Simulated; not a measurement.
Start from GaP in the zinc blende structure (space group F-43m, No. 216; a = 5.439 Å).

Modification: every Ga is replaced by As; the structure is relaxed again.

Levels (PAW, earlier PAW set): PBEsol (420 eV, spin-orbit coupling left out); r2SCAN (500 eV, no spin-orbit coupling).

The geometry is relaxed with PBEsol.

| Item | Value |
|---|---|
| PBEsol pressure | 0.0 GPa |

### Question
Predict the pressure from r2SCAN.

### Answer
The pressure goes from zero to 1.4 GPa.

Single points use the geometry relaxed with PBEsol. Their cutoffs differ, which shifts pressures a little. Stability against distortions was not tested. As relaxed here, AsP is a hypothetical phase, not in the database extracts checked. The final runs are not spin-polarised.
